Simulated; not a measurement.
Ta self-interstitial in bcc Ta: a split pair along ⟨110⟩, relaxed beforehand from a symmetric start and still in that symmetry (Cmmm), so it needn't be a minimum or the most stable interstitial. Single point at the relaxed positions, without spin polarization. Method: PBE, PAW (plane waves to 420 eV).

Input file:

Input:
```yaml
crystal:
  lattice:
    - [9.95709084, 0.0, 0.0]
    - [0.0, 9.95709084, 0.0]
    - [0.0, 0.0, 9.95709084]
  atoms:
    - { symbol: Ta, position: [0.1887265268, 0.1887265268, 0.2030237515] }
    - { symbol: Ta, position: [0.0, 0.0, 0.3276520795] }
    - { symbol: Ta, position: [0.1662882608, 0.1662882608, 0.5] }
    - { symbol: Ta, position: [0.0, 0.0, 0.6723479205] }
    - { symbol: Ta, position: [0.1887265268, 0.1887265268, 0.7969762485] }
    - { symbol: Ta, position: [0.0031587525, 0.3482117313, 0.0] }
    - { symbol: Ta, position: [0.1695562628, 0.5028495499, 0.168543256] }
    - { symbol: Ta, position: [-0.0045016208, 0.3367690248, 0.3370948395] }
    - { symbol: Ta, position: [0.1653376671, 0.5036394507, 0.5] }
    - { symbol: Ta, position: [-0.0045016208, 0.3367690248, 0.6629051605] }
    - { symbol: Ta, position: [0.1695562628, 0.5028495499, 0.831456744] }
    - { symbol: Ta, position: [-0.0031587525, 0.6517882687, 0.0] }
    - { symbol: Ta, position: [0.165492178, 0.834507822, 0.1620051512] }
    - { symbol: Ta, position: [0.0045016208, 0.6632309752, 0.3370948395] }
    - { symbol: Ta, position: [0.1621691401, 0.8378308599, 0.5] }
    - { symbol: Ta, position: [0.0045016208, 0.6632309752, 0.6629051605] }
    - { symbol: Ta, position: [0.165492178, 0.834507822, 0.8379948488] }
    - { symbol: Ta, position: [0.3482117313, 0.0031587525, 0.0] }
    - { symbol: Ta, position: [0.5028495499, 0.1695562628, 0.168543256] }
    - { symbol: Ta, position: [0.3367690248, -0.0045016208, 0.3370948395] }
    - { symbol: Ta, position: [0.5036394507, 0.1653376671, 0.5] }
    - { symbol: Ta, position: [0.3367690248, -0.0045016208, 0.6629051605] }
    - { symbol: Ta, position: [0.5028495499, 0.1695562628, 0.831456744] }
    - { symbol: Ta, position: [0.3343811471, 0.3343811471, 0.0] }
    - { symbol: Ta, position: [0.5, 0.5, 0.1616643436] }
    - { symbol: Ta, position: [0.3434224019, 0.3434224019, 0.340331991] }
    - { symbol: Ta, position: [0.5, 0.5, 0.5] }
    - { symbol: Ta, position: [0.3434224019, 0.3434224019, 0.659668009] }
    - { symbol: Ta, position: [0.5, 0.5, 0.8383356564] }
    - { symbol: Ta, position: [0.3312072079, 0.6687927921, 0.0] }
    - { symbol: Ta, position: [0.4971504501, 0.8304437372, 0.168543256] }
    - { symbol: Ta, position: [0.3300182259, 0.6699817741, 0.3324469884] }
    - { symbol: Ta, position: [0.4963605493, 0.8346623329, 0.5] }
    - { symbol: Ta, position: [0.3300182259, 0.6699817741, 0.6675530116] }
    - { symbol: Ta, position: [0.4971504501, 0.8304437372, 0.831456744] }
    - { symbol: Ta, position: [0.6517882687, -0.0031587525, 0.0] }
    - { symbol: Ta, position: [0.834507822, 0.165492178, 0.1620051512] }
    - { symbol: Ta, position: [0.6632309752, 0.0045016208, 0.3370948395] }
    - { symbol: Ta, position: [0.8378308599, 0.1621691401, 0.5] }
    - { symbol: Ta, position: [0.6632309752, 0.0045016208, 0.6629051605] }
    - { symbol: Ta, position: [0.834507822, 0.165492178, 0.8379948488] }
    - { symbol: Ta, position: [0.6687927921, 0.3312072079, 0.0] }
    - { symbol: Ta, position: [0.8304437372, 0.4971504501, 0.168543256] }
    - { symbol: Ta, position: [0.6699817741, 0.3300182259, 0.3324469884] }
    - { symbol: Ta, position: [0.8346623329, 0.4963605493, 0.5] }
    - { symbol: Ta, position: [0.6699817741, 0.3300182259, 0.6675530116] }
    - { symbol: Ta, position: [0.8304437372, 0.4971504501, 0.831456744] }
    - { symbol: Ta, position: [0.6656188529, 0.6656188529, 0.0] }
    - { symbol: Ta, position: [0.8112734732, 0.8112734732, 0.2030237515] }
    - { symbol: Ta, position: [0.6565775981, 0.6565775981, 0.340331991] }
    - { symbol: Ta, position: [0.8337117392, 0.8337117392, 0.5] }
    - { symbol: Ta, position: [0.6565775981, 0.6565775981, 0.659668009] }
    - { symbol: Ta, position: [0.8112734732, 0.8112734732, 0.7969762485] }
    - { symbol: Ta, position: [-0.0840563275, -0.0840563275, 0.0] }
    - { symbol: Ta, position: [0.0840563275, 0.0840563275, 0.0] }
  host:
    repeats: [3, 3, 3]
    atoms:
      - { symbol: Ta, position: [0.0, 0.0, 0.0] }
      - { symbol: Ta, position: [0.5, 0.5, 0.5] }
basis:
  ecutwfc: 420
  ecutrho_ratio: 4
  xc_grid: 2
kpoints:
  mp_grid: { grid: [4, 4, 4], shift: [0.5, 0.5, 0.5] }
hamiltonian:
  xc: pbe
  dispersion: none
  pseudopotentials: { kind: paw }
scf:
  n_extra_bands: 81
  occupations: { method: fermi_dirac, width: 0.05 }
checkpoint:
  read: qp0m0.run
  write: qp0m0.mesh.run
  write_every: 1000
  write_wavefunctions: false
output:
  forces: true
  eigenvalues: true
  eigenstates:
    kpoints:
      - [0.0, 0.0, 0.0]
    e_range: [-1.0, 1.0]
    localisation: true
```

Program output, shortened and rounded:

```
WARN dft: RAYON_NUM_THREADS=4 ignored (pool sized by the plan → 4); use --threads N
Pseudopotentials: kind: paw
Pseudopotential: Ta, paw, valence charge 13
Functional definition: PBE
Crystal: 55 atoms, lattice volume = 987.182 Å³
Basis set: ecut = 420 eV, 19309 PW (Γ), exchange–correlation on 144×144×144 points (8 copies of the dense FFT grid, shifted against one another)
Bands: 439, of which v1, the nominal top of the filled ones, is band 358 counted from 1 (357 counted from 0)
Symmetry: 8 space group operations
Space group: Cmmm (ITA 65), of the structure as read, at distance tolerance 1.0e-4 Å
k-points: 12 of 64
Initial density: read from a saved state, or passed on in memory by an earlier SCF of this step, an earlier step, the calling program or the single point that …
Stability of the state it starts from, as read at its close in the unpolarized treatment …
Initial wavefunctions: pseudopotential atomic-orbital guess
Eigensolver: davidson
Functional: x = pbe(κ = 0.804, μ = 0.219515), c = pbe(β = 0.066725)
iter 1 solved again at ethr=2.71e-7 eV; its pass at ethr=3.10e-3 eV (dr2=1.94e-3 eV) is discarded
SCF iter   1: F=—  HF=-546268.183126 eV  |F-HF|=—  |Δ(HF+E_count)|=         —  Δρ=5.67e-7  dr2=4.49e-9  ethr=2.71e-7  ⟨swp⟩=4.0  Hψ=34817  notcnv=0
all-band conjugate gradients solve this SCF's bands
preconditioner: auto → Kerker (q_TF=auto, 2.585 Å⁻¹)
SCF iter   2: F=—  HF=-546268.184590 eV  |F-HF|=—  |Δ(HF+E_count)|=   1.46e-3  Δρ=2.64e-7  dr2=1.10e-9  ethr=1.00e-12  ⟨swp⟩=6.2  Hψ=25809  notcnv=0
SCF iter   3: F=-546268.184590 eV  HF=-546268.184590 eV  |F-HF|=3.49e-10  |Δ(HF+E_count)|=  2.33e-10  Δρ=1.81e-7  dr2=4.94e-10  ethr=1.00e-12  ⟨swp⟩=1.0  Hψ=10584  notcnv=0
SCF 1 converged in 3 iterations: F = -546268.184590 eV  dr2 = 4.94e-10
NSCF: frozen V_eff on 1 k-points
SCF converged after 3 iterations
Free energy (F): -546268.184590 eV
Harris-Foulkes:  -546268.184590 eV  (|F-HF|=3.49e-10)
Internal energy: -546267.669242 eV  (E = F + TS)
E sigma→0 (E₀):  -546267.926916 eV
Entropy (-TS):   -0.515348 eV (-9.370 meV/atom)
Fermi energy:    18.796560 eV
--- Per-component energies (eV) ---
  E_band       = -5637.375322
  E_kinetic    = 20163.343569
  E_local      = -30313.177259  (includes V_loc(G=0)·N_el)
  E_nonlocal   = 832.956333
  E_hartree    = 10570.528846
  E_xc         = -12025.922446
  E_vxc        = -11237.008677  (∫ρ·V_xc dr)
  E_paw        = -461823.815318  (= ΣΔE_a)
  E_vpaw       = -6224.557498  (= ΣTr[D̂ρ^β])
  E_aug_tail   = 0.007835  (compensation charges beyond the density's cutoff)
  E_ewald      = -73671.590802
  E_smearing   = -0.515348  (= −TS)
  E_closure    = 0.000000  (closes the sum)
  Σ components = -546268.184590   (vs F -546268.184590, Δ=0.00e0)
  [band-id]    e_kinetic+e_local+e_nonlocal+2·e_hartree+e_vxc+e_vpaw+e_augmentation_tail = -5637.378006   (vs E_band -5637.375322, Δ=-2.68e-3)
--- Forces (eV/Å), atoms counted from 1 ---
  atom   1  Ta     0.00024377     0.00024377    -0.00508184
  atom   2  Ta     0.00000000    -0.00000000    -0.00483341
  atom   3  Ta    -0.00130319    -0.00130319     0.00000000
  atom   4  Ta     0.00000000     0.00000000     0.00483341
  atom   5  Ta     0.00024377     0.00024377     0.00508184
  atom   6  Ta    -0.00330919    -0.00579787     0.00000000
  atom   7  Ta    -0.00089793    -0.00101125    -0.00381035
  atom   8  Ta     0.00135299     0.00081423     0.00145405
  atom   9  Ta    -0.00160659     0.00044649     0.00000000
  atom  10  Ta     0.00135299     0.00081423    -0.00145405
  atom  11  Ta    -0.00089793    -0.00101125     0.00381035
  atom  12  Ta     0.00330919     0.00579787     0.00000000
  atom  13  Ta    -0.00289732     0.00289732     0.00158781
  atom  14  Ta    -0.00135299    -0.00081423     0.00145405
  atom  15  Ta     0.00395252    -0.00395252     0.00000000
  atom  16  Ta    -0.00135299    -0.00081423    -0.00145405
  atom  17  Ta    -0.00289732     0.00289732    -0.00158781
  atom  18  Ta    -0.00579787    -0.00330919     0.00000000
  atom  19  Ta    -0.00101125    -0.00089793    -0.00381035
  atom  20  Ta     0.00081423     0.00135299     0.00145405
  atom  21  Ta     0.00044649    -0.00160659     0.00000000
  atom  22  Ta     0.00081423     0.00135299    -0.00145405
  atom  23  Ta    -0.00101125    -0.00089793     0.00381035
  atom  24  Ta    -0.00290541    -0.00290541     0.00000000
  atom  25  Ta     0.00000000     0.00000000    -0.00395787
  atom  26  Ta     0.00282535     0.00282535     0.00353228
  atom  27  Ta    -0.00000000     0.00000000     0.00000000
  atom  28  Ta     0.00282535     0.00282535    -0.00353228
  atom  29  Ta     0.00000000     0.00000000     0.00395787
  atom  30  Ta     0.00076362    -0.00076362     0.00000000
  atom  31  Ta     0.00101125     0.00089793    -0.00381035
  atom  32  Ta     0.00069410    -0.00069410     0.00334729
  atom  33  Ta    -0.00044649     0.00160659     0.00000000
  atom  34  Ta     0.00069410    -0.00069410    -0.00334729
  atom  35  Ta     0.00101125     0.00089793     0.00381035
  atom  36  Ta     0.00579787     0.00330919     0.00000000
  atom  37  Ta     0.00289732    -0.00289732     0.00158781
  atom  38  Ta    -0.00081423    -0.00135299     0.00145405
  atom  39  Ta    -0.00395252     0.00395252     0.00000000
  atom  40  Ta    -0.00081423    -0.00135299    -0.00145405
  atom  41  Ta     0.00289732    -0.00289732    -0.00158781
  atom  42  Ta    -0.00076362     0.00076362     0.00000000
  atom  43  Ta     0.00089793     0.00101125    -0.00381035
  atom  44  Ta    -0.00069410     0.00069410     0.00334729
  atom  45  Ta     0.00160659    -0.00044649     0.00000000
  atom  46  Ta    -0.00069410     0.00069410    -0.00334729
  atom  47  Ta     0.00089793     0.00101125     0.00381035
  atom  48  Ta     0.00290541     0.00290541     0.00000000
  atom  49  Ta    -0.00024377    -0.00024377    -0.00508184
  atom  50  Ta    -0.00282535    -0.00282535     0.00353228
  atom  51  Ta     0.00130319     0.00130319     0.00000000
  atom  52  Ta    -0.00282535    -0.00282535    -0.00353228
  atom  53  Ta    -0.00024377    -0.00024377     0.00508184
  atom  54  Ta    -0.00625999    -0.00625999     0.00000000
  atom  55  Ta     0.00625999     0.00625999     0.00000000
  max |Σ_I F_I| component: 6.07e-18 eV/Å
--- Band table (eV; the first three rows and the last of 12) ---
  k-point 0: bands = [bands 347 to 368 of 439] ["18.4895", "18.5188", "18.5589", "18.6066", "18.6773", "18.6875", "18.6959", "18.7125", "18.7427", "18.7742", "18.7988", "18.8455", "18.8580", "18.8677", "18.9017", "18.9590", "19.0034", "19.0451", "19.1207", "19.1668", "19.1766", "19.2427"]
  k-point 1: bands = [bands 347 to 368 of 439] ["18.4642", "18.4793", "18.5069", "18.5207", "18.5539", "18.5998", "18.6002", "18.6225", "18.6755", "18.7241", "18.7325", "18.7913", "18.7978", "18.8437", "18.8619", "18.9192", "18.9248", "18.9288", "19.0577", "19.0968", "19.1381", "19.2222"]
  k-point 2: bands = [bands 347 to 368 of 439] ["18.4301", "18.4688", "18.4958", "18.5160", "18.5614", "18.5872", "18.5930", "18.6699", "18.6763", "18.6911", "18.7315", "18.7416", "18.7889", "18.8336", "18.8824", "18.9375", "18.9564", "19.0111", "19.0284", "19.1090", "19.1439", "19.2239"]
  k-point 11: bands = [bands 347 to 368 of 439] ["18.5576", "18.6212", "18.6226", "18.6554", "18.6855", "18.6902", "18.7019", "18.7088", "18.7195", "18.7668", "18.8140", "18.8168", "18.8819", "18.9150", "18.9159", "18.9651", "19.0519", "19.0619", "19.0624", "19.0661", "19.1452", "19.1988"]
```
